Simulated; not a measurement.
Base system: ZnS in the wurtzite structure (space group P6_3mc, No. 186; a = 3.8451 Å, c = 6.3057 Å). Axes: x lies along a and z along c of the hexagonal cell.

Calculations: plane-wave PAW DFT at the PBE level (unnamed code 420 eV), no SOC, earlier PAW set.

Base values:

The band gap is 2.07 eV, the shortest interatomic distance comes out as 2.357 Å and the electron mass is 0.16, 0.18, 0.18 mₑ (at Γ). The valence-band top at Γ is 0.00, 0.00, -0.07 eV.

Now apply this change: the cell is compressed by 0.68 % along y with no lateral relaxation, atoms relaxed at fixed cell.

What does the calculation give for the band gap after the change?

The band gap hardly moves (2.08 eV, against 2.07 eV in the base).

How does this affect the stress?

The stress (xx, yy, zz, yz, xz, xy; compression positive) comes out as (0.36, 0.79, 0.27, 0.00, 0.00, 0.00) GPa.

How does this affect the shortest interatomic distance?

The shortest interatomic distance drops by 0.007 Å to 2.350 Å.

How does this affect the electron mass?

The electron mass (principal values) stays 0.16, 0.18, 0.18 mₑ (at Γ).

What does the calculation give for the valence-band top at Γ after the change?

The valence-band top at Γ (three highest levels, from the VBM) becomes 0.00, -0.03, -0.11 eV (base: 0.00, 0.00, -0.07 eV).

The changed cell carries an imposed strain. Effective masses come from finite differences of ±0.01 Å⁻¹. Stability against distortions was not tested.
